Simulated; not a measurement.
Take BeTe in the rock salt structure (space group Fm-3m, No. 225; a = 5.302 Å; a hypothetical phase, not in the database extracts checked) as the base. Axes: x, y, z lie along the cube axes.

The values are results of plane-wave PAW DFT at the PBEsol level (unnamed code 420 eV), without spin-orbit coupling, not measurements.

For the base:

```
Quantity                         Value
-----------------------------  -------
Shortest interatomic distance  2.651 Å
```

Modification: a free-standing slab of 4 layers (8 atoms, 2 a layer) is cut normal to the z axis, with 15 Å of vacuum and the in-plane cell held at bulk.

Task: Predict the new shortest interatomic distance.

Result: The shortest interatomic distance shrinks by 0.233 Å (2.651 Å → 2.418 Å).

Task: Predict the change of the spacing d12 (between the mean heights of layers 1 and 2) from its bulk value of 2.651 Å.

Result: The change of the spacing d12 from its bulk value of 2.651 Å is -8.6 %.

Task: How does this affect the excess energy per area of both faces?

Result: The excess energy per area of both faces (relaxed slab less bulk energy over the cell's area) amounts to 0.3 J/m² (uncertain by up to 0.09 J/m²).

Task: What does the calculation give for the change of the spacing d23 from its bulk value of 2.651 Å after the change?

Result: The change of the spacing d23 from its bulk value of 2.651 Å is +35.7 %. The slab has parted into two double layers, so its excess energy is not twice the surface energy of a rock salt crystal.

The excess energy carries the mismatch between the slab's and the bulk's meshes. No phonon test of stability was made. The final runs are not spin-polarised.
